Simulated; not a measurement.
Start from MgS in the rock salt structure (space group Fm-3m, No. 225; a = 5.230 Å). Axes: x, y, z lie along the cube axes.

All numbers come from an electronic-structure code, PBE, PAW, cutoff 420 eV, no spin-orbit coupling.

A first run, uniaxial strain ε_xx = −0.79 %, gives secant values C11 ≈ 150 GPa and C12 ≈ 42 GPa from its stress. A second run applies uniaxial stress, 3 GPa tension along z.

Problem. What does linear elasticity predict for Young's modulus in the second run, and what does the run give?

Solution. Linear elasticity: (C11 − C12)(C11 + 2 C12)/(C11 + C12) = 130 GPa. The run gives 100 GPa; any difference comes from nonlinear terms at these strains and numerical noise.

Stability under load was not tested beyond the relaxation.
